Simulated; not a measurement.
The reference is KTaO3 in the cubic perovskite structure (space group Pm-3m, No. 221; a = 3.990 Å).

The other end (x = 1) is KTaS3 in the cubic perovskite structure (space group Pm-3m, No. 221; a hypothetical phase, not in the database extracts checked): 22.69 Å³/atom, gap zero; this end may not be an ambient phase.

Computed with r2SCAN/PAW, scalar-relativistic without spin-orbit coupling.

Before the change:

- Band gap = 2.63 eV
- Volume per atom = 12.71 Å³

It is then changed as follows: a fraction x = 0.167 of the O sites is given to S, ordered in a cell of 10 atoms (starting symmetry P4/mmm) and fully relaxed.

Starting cell:

```yaml
crystal:
  lattice:
    - [-4.15729, 0.00000, 0.00000]
    - [0.00000, -4.15729, 0.00000]
    - [0.00000, 0.00000, 8.31458]
  atoms:
    - { symbol: K, position: [0.00000, 0.00000, 0.00000] }
    - { symbol: K, position: [0.00000, 0.00000, 0.50000] }
    - { symbol: Ta, position: [0.50000, 0.50000, 0.25000] }
    - { symbol: Ta, position: [0.50000, 0.50000, 0.75000] }
    - { symbol: O, position: [0.00000, 0.50000, 0.25000] }
    - { symbol: O, position: [0.00000, 0.50000, 0.75000] }
    - { symbol: O, position: [0.50000, 0.50000, 0.00000] }
    - { symbol: S, position: [0.50000, 0.50000, 0.50000] }
    - { symbol: O, position: [0.50000, 0.00000, 0.25000] }
    - { symbol: O, position: [0.50000, 0.00000, 0.75000] }
```

Task: Estimate the effect on the band gap.

Result: The band gap shrinks by 1.124 eV (2.63 eV → 1.50 eV).

Task: What happens to the volume per atom?

Result: The volume per atom rises by 1.596 Å³ (12.71 Å³ → 14.30 Å³).

Task: How does this affect the mixing energy?

Result: The mixing energy amounts to +0.06 eV/atom (to 0.01 eV only: unlike meshes or grids) (against an end that may be hypothetical).

Task: Estimate the effect on the gap character.

Result: The gap character (in this cell's own zone, which can be folded) is indirect, M → Γ.

These are small ordered cells, not random alloys; other orderings at the same x differ. With Ta present, leaving out spin-orbit coupling can change the band edges. Whether these cells are dynamically stable was not tested. The final runs are not spin-polarised. Labels are those of the standard path for the cell's own space group.
